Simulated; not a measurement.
**SiC, element substitutions**

Consider SiC in the wurtzite structure (space group P6_3mc, No. 186).

```xyz
4
Lattice="3.0753 0.0000 0.0000 -1.5377 2.6633 0.0000 0.0000 0.0000 5.0482" Properties=species:S:1:pos:R:3 pbc="T T T"
Si     1.5377     0.8878     0.0025
Si     0.0000     1.7755     2.5266
C      1.5377     0.8878     3.1536
C      0.0000     1.7755     0.6295
```

Each row replaces one element on all its sites; cell and atoms are relaxed.

All numbers come from DFT with r2SCAN, PAW potentials and a 500 eV plane-wave cutoff, no spin-orbit coupling.

Only one of these changes the space group of the base. Which?
A) Si → S
B) C → N
C) Si → Mn

C, Si → Mn. Computed: Si → Mn: P6_3/mmc (No. 194); C → N: P6_3mc (No. 186); Si → S: P6_3mc (No. 186)

The magnetic state is the one reached from the starting moments; the real material's order can differ, and small cells can't hold many antiferromagnetic ones. Stability against distortions was not tested. As relaxed here, MnC, SiN and CS are hypothetical phases, not in the database extracts checked. MnC was run as a ferromagnet, the others without spin polarisation. On relaxing, CS fell apart into separate CS molecules (C–S 1.53 Å), so it keeps the space group but not the wurtzite structure. In MnC each Mn gained a fifth C neighbour. SiN stretched markedly along c but kept four neighbours per atom.
